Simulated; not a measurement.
Band offset of AlAs/BeTe (110) on AlAs by the potential line-up, from a (110) superlattice of 7 layers of AlAs and 7 of BeTe (both in the zinc blende type), in-plane lattice that of AlAs; the cell holds Al7As7Be7Te7. Offsets are the edge of BeTe less that of AlAs.

Levels used, each named beside its values: PBE (plane waves to 420 eV, PAW); HSE06 (plane waves to 420 eV, PAW). Geometries and values that name no level are of the first. Spin–orbit coupling is left out; with elements this heavy it can move edges by tenths of an eV. Its k-point mesh 6×4×1, Fermi–Dirac width 0.01 eV. HSE06 ran on meshes of its own (5×4×5); its edges and gaps are taken over the mesh and over extra points off it, mostly where PBE has its edges.

```tsv
quantity (eV)	AlAs	BeTe
valence edge over the bulk's mean potential (HSE06)	0.611	0.431
conduction edge over the same (HSE06)	2.743	3.083
```

In the superlattice the mean electrostatic potential energy in BeTe lies +0.275 eV against that in AlAs (PBE).

Q: Work out the offsets and the type of alignment.

A: Valence: 0.431 − (0.611) + (+0.275) = +0.09 eV. Conduction: 3.083 − (2.743) + (+0.275) = +0.62 eV. The junction is type II (staggered).
